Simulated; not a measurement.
Take Co in the hcp (Mg type) structure (space group P6_3/mmc, No. 194; a = 2.494 Å, c = 4.037 Å; ferromagnetic; relaxed with 0.1 eV smearing) as the base. Axes: x lies along a and z along c of the hexagonal cell.

Calculations: Kohn–Sham DFT with the PBE functional, run with PAW and 420 eV plane waves, no spin-orbit coupling.

The change: uniaxial strain ε_yy = −1.06 %, all other strain components held at zero; the atoms relax in the strained cell.

Question: Predict the new energy relative to the base.

Answer: The energy increases by 1.4 meV/atom.

Question: How does this affect the stress?

Answer: The stress (xx, yy, zz, yz, xz, xy; compression positive) is (1.9, 3.9, 1.2, 0.0, 0.0, 0.0) GPa.

Other magnetic orders, which the real material may have, were not ruled out. No phonon test of stability was made.
